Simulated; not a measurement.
A flat layer of composition ZnO (2 atoms a cell), a constructed model, named by its composition alone, at the in-plane lattice given

Computed with PBE with D3(BJ) dispersion (plane waves to 420 eV, PAW).

Slab: 2 atoms; k 9x9x1, smearing 0.025 eV, dipole-corrected; all atoms relaxed; start symmetry kept, larger cells not searched; no spin, no spin-orbit, no U.

End structure:

```xyz
2
Lattice="3.2909 0.0000 0.0000 -1.6454 2.8500 0.0000 0.0000 0.0000 17.0000" Properties=species:S:1:pos:R:3 pbc="T T T"
Zn     0.0000     1.9000     8.0000
O      1.6454     0.9500     8.0000
```

```yaml
gap_of_the_slab_on_its_k_mesh: 1.65 eV
highest_filled_level_below_the_top_vacuum_level: 5.23 eV
energy_released_by_relaxation: 0.000 eV
cost: about 40 core-seconds (a rough figure)
```
